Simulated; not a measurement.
**KNbO3, pressure series**

The reference is KNbO₃ (space group P4mm, No. 99; a = 3.975 Å, c = 4.110 Å).

Cell and atoms are relaxed at each pressure.

All numbers come from DFT with r2SCAN, PAW potentials and a 500 eV plane-wave cutoff, without spin-orbit coupling, earlier PAW set.

```tsv
variant	smallest direct gap	shortest interatomic distance	width of the top valence band
base	2.91 eV	1.843 Å	1.44 eV
pressure −2 GPa	2.91 eV	1.831 Å	1.50 eV
pressure −1 GPa	2.91 eV	1.838 Å	1.44 eV
pressure 0.9 GPa	2.91 eV	1.848 Å	1.43 eV
pressure 2.1 GPa	2.91 eV	1.853 Å	1.38 eV
pressure 4.5 GPa	2.92 eV	1.862 Å	1.35 eV
pressure 9 GPa	2.92 eV	1.874 Å	1.30 eV
pressure 15 GPa	2.89 eV	1.883 Å	1.22 eV
pressure 22.5 GPa	…	1.884 Å	1.24 eV
pressure 30 GPa	2.90 eV	…	…
```

Question: Complete the table.

Answer: 
- pressure 22.5 GPa, smallest direct gap: 2.87 eV
- pressure 30 GPa, shortest interatomic distance: 1.872 Å
- pressure 30 GPa, width of the top valence band: 1.26 eV

Load acts through the strain it causes; cell and atoms are relaxed under it. Whether these cells are dynamically stable was not tested. No other phases were tried under pressure. This is not the structure that KNbO3 has at room temperature and ambient pressure.
